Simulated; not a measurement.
GaAsO₄ (P3₁21, No. 152)

All values below come from PBE-D3(BJ) (PAW).

Numerical settings: plane-wave cutoff 520 eV, scalar-relativistic PAW data made under PBE.

Cell: relaxed at this level.

For GaAsO₄ (P3₁21, No. 152), the volume per atom comes out as 13.88 Å³/atom and the bulk modulus is 35.9 GPa. The lattice parameter a is 5.002 Å. The c axis length comes out as 11.529 Å and the pressure derivative B′ of the bulk modulus comes out as 3.2.

Note: the relaxation could not lower the start's symmetry, so the cell can be a saddle point above a distorted one; the bulk modulus comes from volumes at which shape and atoms were relaxed.

The program is a first-principles code.
